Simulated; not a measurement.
Amorphous carbon (C$_{100}$), 100 atoms at 2.10 g/cm³, one PBE-relaxed geometry, zone centre. Methods: PBE-D3(BJ), scalar-relativistic without spin-orbit coupling; r2SCAN, scalar-relativistic without spin-orbit coupling. Plane waves to 420 eV (r2SCAN 500 eV). The PBE run was spin-unpolarised, the r2SCAN run spin-polarised. The spacing of levels at the zone centre is a value of this cell and k-point, not the gap of the glass.

A CHGNet melt-quench gave the starting glass, which DFT then relaxed. The hot cell started wider than the set density and was brought back towards it in steps. It is the lowest in DFT energy of 2 quenches. It is a model cell: composition and starting density were chosen by hand, and all elements were melted together. The geometry includes D3(BJ) dispersion. Its density started from a set value of 2.12 and ended at 2.10 g/cm³. The quench (nominally 820 K/ps over its main leg) was far faster than any real one, so the model tends to hold more defects than a real film. One small periodic cell is one sample of the glass; other quenches scatter about these values. The volume was free in the relaxation, at fixed shape. Stress components on the final sampling reach 5.0 GPa. On a 2×2×2 Γ-centred mesh force components of up to 0.22 eV/Å stay, since the relaxation ran on one k-point at (1/4, 1/4, 1/4).

The relaxation ran on one k-point at (1/4, 1/4, 1/4). At PBE the gap is 0.18 eV on a 2×2×2 Γ-centred mesh, and the spacing at the zone centre alone 0.30 eV.

What zone-centre spacing does r2SCAN give, roughly?

0.48 eV (+0.18 eV against PBE); its state has local moments that sum to zero, which the PBE run could not form, so the shift is not due to the functional alone.

The highest filled and the lowest empty state spread over these numbers of atoms (participation numbers): PBE: 40.7 and 35.6; r2SCAN: 25.7 and 37.2.
